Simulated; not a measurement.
## Response to strain in BN

The parent structure is BN in the h-BN type structure (space group P6_3/mmc, No. 194; a = 2.506 Å, c = 6.615 Å; layered, stacked along the Cartesian z axis). Axes: x lies along a and z along c of the hexagonal cell.

Strains are applied to the cell and any free atomic positions relax.

Calculations: Kohn–Sham DFT with the PBE-D3(BJ) functional, run with PAW and 420 eV plane waves, scalar-relativistic without spin-orbit coupling.

Notes on the quantities. energy relative to the base: free energy F.

```json
[
 {"change": "base", "band gap": "4.24 eV", "energy relative to the base": "0 meV/atom", "smallest direct gap": "4.64 eV", "shortest interatomic distance": "1.447 Å", "gap character": "indirect, k = (0.267, 1/3, 0) in the run's primitive reciprocal basis → M"},
 {"change": "isotropic strain +0.95 %", "band gap": "4.21 eV", "energy relative to the base": "+5.4 meV/atom", "smallest direct gap": "4.57 eV", "shortest interatomic distance": "1.461 Å", "gap character": "indirect, k = (0.267, 1/3, 0) in the run's primitive reciprocal basis → M"},
 {"change": "tensor shear ε_yz = +1.16 %", "band gap": "4.22 eV", "energy relative to the base": "+0.1 meV/atom", "smallest direct gap": "4.53 eV", "shortest interatomic distance": "1.447 Å", "gap character": "indirect, Γ–C (91 % along) → Y₂"},
 {"change": "tensor shear ε_xy = +3.20 %", "band gap": "3.98 eV", "energy relative to the base": "+39 meV/atom", "smallest direct gap": "4.48 eV", "shortest interatomic distance": "1.425 Å", "gap character": "indirect, k = (1/3, 0.400, 0) in the run's primitive reciprocal basis → B"}
]
```

No phonon test of stability was made. Labels are those of the standard path for the cell's own space group.
